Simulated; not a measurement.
A computed series for LaNiO3: pressure series

Take LaNiO$_{3}$ (space group R-3c, No. 167; non-magnetic) as the base.

```xyz
10
Lattice="2.7047 1.5616 4.3144 -2.7047 1.5616 4.3144 0.0000 -3.1231 4.3144" Properties=species:S:1:pos:R:3 pbc="T T T"
La     0.0000     0.0000     3.2358
La     0.0000     0.0000     9.7074
Ni     0.0000     0.0000     0.0000
Ni     0.0000     0.0000     6.4716
O      1.4840    -0.5528     7.5502
O     -1.4840     0.5528     5.3930
O     -0.2633     1.5616     7.5502
O      0.2633    -1.5616     5.3930
O     -1.2207    -1.0088     7.5502
O      1.2207     1.0088     5.3930
```

Cell and atoms are relaxed at each pressure.

Level of theory: PBEsol (PAW, no spin-orbit coupling).

Two rows of this table had their results exchanged by mistake.

```tsv
pressure	volume per atom (Å³)	shortest distance (Å)	band gap
pressure −2 GPa	11.05	1.924	zero
pressure −1 GPa	10.99	1.920	zero
pressure 0.3 GPa	10.92	1.915	zero
pressure 0.7 GPa	10.55	1.889	zero
pressure 1.5 GPa	10.85	1.910	zero
pressure 3 GPa	10.77	1.905	zero
pressure 5 GPa	10.67	1.898	zero
pressure 7.5 GPa	10.89	1.913	zero
pressure 10 GPa	10.43	1.881	zero
```

Problem. Which two?

Solution. The rows for pressure 0.7 GPa and pressure 7.5 GPa: the volume has to fall steadily with pressure, so 10.89 Å³ belongs to pressure 0.7 GPa and 10.55 Å³ to pressure 7.5 GPa.

Load acts through the strain it causes; cell and atoms are relaxed under it. Stability against distortions was not tested. No other phases were tried under pressure. Seeded moments were not kept for the base. No Hubbard U is applied and the magnetic state is the run's own (LaNiO3 not spin-polarised; LaNiO3 non-magnetic); other magnetic orders, which need larger cells, were not tried and can change the gap. All final runs are without spin polarisation.
